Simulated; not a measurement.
Starting geometry of a relaxation of a model of amorphous silicon (Si64), as a machine-learned potential (CHGNet) and a short ab initio anneal left it, thermal displacements included (the thermostat lags, so the frame can be far hotter than the set 300 K). It is a model cell: composition and starting density were chosen by hand, and all elements were melted together.

```
CELL_PARAMETERS angstrom
     10.91541     0.00000     0.00000
      0.00000    10.91541     0.00000
      0.00000     0.00000    10.91541
ATOMIC_POSITIONS crystal
  Si 0.82202 0.53632 0.05948
  Si 0.00917 0.84234 0.97101
  Si 0.63459 0.32759 0.36950
  Si 0.66452 0.53079 0.38758
  Si 0.94464 0.05611 0.64443
  Si 0.85720 0.60049 0.50177
  Si 0.53706 0.07377 0.10287
  Si 0.11056 0.71796 0.65145
  Si 0.31452 0.38893 0.60749
  Si 0.86406 0.32050 0.98959
  Si 0.43515 0.08273 0.79173
  Si 0.24182 0.15408 0.30395
  Si 0.59642 0.54194 0.11225
  Si 0.71309 0.31533 0.84547
  Si 0.83737 0.26887 0.32217
  Si 0.58000 0.91125 0.78273
  Si 0.46984 0.22576 0.23186
  Si 0.76434 0.89402 0.66406
  Si 0.67892 0.84596 0.29340
  Si 0.95937 0.35180 0.64824
  Si 0.63188 0.15583 0.50727
  Si 0.13592 0.17760 0.98291
  Si 0.26242 0.45001 0.30002
  Si 0.34302 0.89735 0.14732
  Si 0.52879 0.22358 0.94205
  Si 0.42512 0.39641 0.13241
  Si 0.72300 0.96569 0.46580
  Si 0.80644 0.67113 0.71265
  Si 0.23965 0.95555 0.71263
  Si 0.20362 0.94278 0.29792
  Si 0.46177 0.80526 0.28449
  Si 0.92162 0.06644 0.43442
  Si 0.66318 0.52356 0.76028
  Si 0.10344 0.29519 0.40751
  Si 0.90775 0.97934 0.10011
  Si 0.17218 0.64725 0.23679
  Si 0.47592 0.57341 0.29094
  Si 0.02451 0.89412 0.74377
  Si 0.31858 0.76263 0.70702
  Si 0.15106 0.23264 0.59986
  Si 0.28766 0.47410 0.81062
  Si 0.56959 0.63113 0.91733
  Si 0.01636 0.27554 0.84421
  Si 0.69096 0.80459 0.92428
  Si 0.51291 0.78141 0.59974
  Si 0.29659 0.09549 0.52694
  Si 0.99281 0.90527 0.28613
  Si 0.08474 0.51941 0.74227
  Si 0.31957 0.34037 0.96270
  Si 0.34106 0.56159 0.48018
  Si 0.33525 0.66371 0.90428
  Si 0.45835 0.20151 0.63760
  Si 0.19662 0.76729 0.06191
  Si 0.26331 0.00664 0.93925
  Si 0.55151 0.56958 0.56720
  Si 0.69925 0.92305 0.10304
  Si 0.79545 0.20410 0.66480
  Si 0.20274 0.73271 0.45010
  Si 0.97229 0.57238 0.21891
  Si 0.94442 0.19296 0.13835
  Si 0.96955 0.45134 0.39648
  Si 0.85923 0.73289 0.33113
  Si 0.36641 0.88247 0.47793
  Si 0.89110 0.64798 0.90442
```

Level of theory: PBE, scalar-relativistic without spin-orbit coupling (plane waves to 420 eV, PAW). Sampling: one k-point at (1/4, 1/4, 1/4); Fermi-Dirac width 0.05 eV; no spin polarisation. The cell may change its volume and shape.

Bonds are counted up to Si-Si 2.68 Å.

**Question.** What does the relaxation do?

**Answer.** The energy falls by 199 meV/atom in 37 steps, and the largest force component goes from 3.17 to 0.021 eV/Å. The calculation finished and met its thresholds. The volume changes by -0.2 %, to 1297.3 Å³ (the energy change holds a step of up to some meV/atom where a fresh plane-wave basis is taken at the new cell). The cell's shape changes far more than its volume: the diagonal elements of the cell matrix go from 10.91541 Å each to 10.52, 10.62 and 11.61 Å, and the cell shears slightly. Stress components of up to 0.05 GPa stay. Mean coordination at one set of cut-offs (metal atoms count anions alone where O, N, F or Cl are present): Si 3.78 to 3.97. A later run seeded with moments lost them.

**Question.** Which 12 atoms move most, and how (Å, apart from the cell's own change and a common shift)?

**Answer.** 
```tsv
atom	dx	dy	dz
Si54	-1.88	0.00	-0.91
Si48	-1.37	0.96	0.01
Si24	-0.47	0.96	-0.86
Si23	0.96	0.88	-0.11
Si37	0.90	0.60	-0.16
Si34	0.83	0.57	0.00
Si5	0.39	0.64	-0.58
Si12	0.43	-0.02	0.82
Si28	-0.34	-0.29	-0.77
Si38	-0.46	0.41	-0.64
Si9	0.10	-0.34	0.80
Si31	-0.75	0.36	-0.14
```
